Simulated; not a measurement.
Computed paths: interstitial Li in BeTe (F-43m), charge state +1

Defect migration in BeTe (F-43m): interstitial Li, charge state +1. The numbers are results of PBE, PAW (plane waves to 420 eV), not measurements.

Cell of 64 host sites held at the relaxed PBE lattice; the Γ point alone; Fermi-Dirac width 0.01 eV, spin-restricted; finite-size errors left in. Energies are static. Spin-orbit coupling is left out. The charge state is imposed; whether it is stable for some Fermi level was not computed. Sites that were not tried may lie lower.

Barriers: single points on a 2×2×2 k-point mesh shifted by half a step at the bands' geometries.

```tsv
Route	Start site over the lowest site run (eV)	Hop (Å)	Forward barrier (eV)	Backward barrier (eV)	Neighbours at the start	Neighbours at the saddle	Saddle order	Forward, on the band's own sampling (eV)
a direct jump of one Li atom	0.00	2.44	0.73	0.34	4 Be at 2.54; 6 Te at 2.85 Å	3 Be at 2.49; 3 Te at 2.46 Å	not checked, on a symmetry element	0.71
```

Paths come from CI-NEB runs.  A band can be held on a symmetry element, so unchecked saddle points there may be too high.

The whole set of runs took around 0.9 core-hours (rough).
